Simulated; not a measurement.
The complex C on the N site + 1 H in metastable zinc-blende AlN (the N site; H antibonding at the dopant) and its isolated parts, with the Fermi level 1.70 eV above the valence-band maximum, each in its stable bound charge state.

Calculation: PBE, PAW (plane waves to 420 eV). Cell and caveats: 64-site cell; 2×2×2 shifted k-points; host gap 3.31 eV; charged states image-corrected; not converged in cell size.

```json
[
 {"defect": "C on the N site", "charge": "−1", "E_f, elements as references (eV)": "4.16"},
 {"defect": "H interstitial started on N", "charge": "+1", "E_f, elements as references (eV)": "1.33"}
]
```

Is the complex bound, by how much, and in which charge state?

The complex has charge 0 and E_f = 3.53 eV: 4.16 + 1.33 − (3.53) = 1.96 eV, bound.
